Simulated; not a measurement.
For cubic perovskite PbTiO₃ (cubic high-temperature phase), PBE (PAW) gives:

equilibrium lattice constant a: 3.967 Å
bulk modulus: 173 GPa
band gap: 1.66 eV
elastic constant C11: 282 GPa
elastic constant C44: 97.6 GPa
Voigt–Reuss–Hill shear modulus: 90.9 GPa

Task: What does PBE0 (PAW) give for the same quantities?

Result: 
- lattice constant a: 3.922 Å (drops by 1.1 %)
- bulk modulus: 199 GPa (rises by 15 %)
- band gap: 3.42 eV (grows by 1.76 eV)
- elastic constant C11: 327 GPa (grows by 16 %)
- elastic constant C44: 115 GPa (grows by 18 %)
- Voigt–Reuss–Hill shear modulus: 107 GPa (increases by 18 %)

For comparison: lattice constant a 3.93 Å (measured, 0 K, cubic phase extrapolated to 0 K; as tabulated in Bilc et al. (2008), arXiv:0805.0753).

Changes are worked out from the printed values.

Unless a cell is named, each level is at its own relaxed cell (PBE 12.48, PBE0 12.07 Å³/atom).

Levels without +SOC leave out spin–orbit coupling, which shifts energies and cells of such heavy elements.

Levels without +SOC have no spin–orbit coupling; where heavier elements are present it shifts gaps, mostly down, and can invert bands. Density-functional gaps are differences of (generalised) Kohn–Sham levels.

Caveats: the relaxation could not lower the start's symmetry, so the cell can be a saddle point above a distorted one (PBE, PBE0). The program's density-functional and Hartree–Fock values are scalar-relativistic unless marked +SOC, with PAW data made under PBE.
